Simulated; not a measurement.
The parent structure is InHO2 (space group Pmn2_1, No. 31; a = 3.292 Å, b = 4.563 Å, c = 5.294 Å).

Modification: cell and atoms relaxed at a pressure of 0.3 GPa.

Levels (PAW): PBEsol (420 eV, scalar-relativistic without spin-orbit coupling); PBEsol+SOC (420 eV, with spin-orbit coupling).

The geometry is relaxed with PBEsol.

| Item | Value |
|---|---|
| PBEsol lowest conduction level above the VBM at special points | Γ 2.00 eV; Y 4.63 eV; Z 4.85 eV; T 5.75 eV |
| PBEsol valence-band top at Γ | 0.00, -0.01, -0.03 eV |
| PBEsol gap character | direct at Γ |

Q: Predict the lowest conduction level above the VBM at special points, valence-band top at Γ and gap character from PBEsol+SOC.

A: The lowest conduction level above the VBM at special points goes from Γ 2.00 eV; Y 4.63 eV; Z 4.85 eV; T 5.75 eV to Γ 1.99 eV; Y 4.63 eV; Z 4.84 eV; T 5.75 eV; the valence-band top at Γ (three highest Kramers pairs, from the VBM) changes from 0.00, -0.01, -0.03 eV to 0.00, -0.01, -0.04 eV; the gap character is still direct at Γ.

Single points use the geometry relaxed with PBEsol. Differences between runs with and without spin-orbit coupling are approximate. Load acts through the strain it causes; cell and atoms are relaxed under it. Whether these cells are dynamically stable was not tested.
